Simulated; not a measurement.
**Sb2Te3: pressure series**

Start from Sb2Te3 in the Bi2Te3 type structure (space group R-3m, No. 166; a = 4.276 Å, c = 29.825 Å (hexagonal axes)).

Cell and atoms are relaxed at each pressure.

Levels (PAW): PBE-D3(BJ) (420 eV, without spin-orbit coupling); r2SCAN+rVV10 (500 eV, spin-orbit coupling left out).

The base cell above is that of PBE-D3(BJ); each level relaxes its own structures.

```tsv
case	lattice parameter a, PBE-D3(BJ)	lattice parameter a, r2SCAN+rVV10
pressure 0.3 GPa	4.268 Å	4.279 Å
pressure 0.7 GPa	4.256 Å	4.269 Å
pressure 1.5 GPa	4.235 Å	4.250 Å
pressure 3 GPa	4.197 Å	4.217 Å
pressure 5 GPa	4.148 Å	4.174 Å
pressure 7.5 GPa	4.073 Å	4.124 Å
pressure 10 GPa	3.989 Å	4.064 Å
```

PBE-D3(BJ) lies below r2SCAN+rVV10 in every row, by 0.011 Å to 0.075 Å. They put the cases in the same order.

The mesh was chosen for an insulator and is coarse for the gapless case. Load acts through the strain it causes; cell and atoms are relaxed under it. No phonon test of stability was made. Competing high-pressure phases were not computed. The final runs are not spin-polarised.
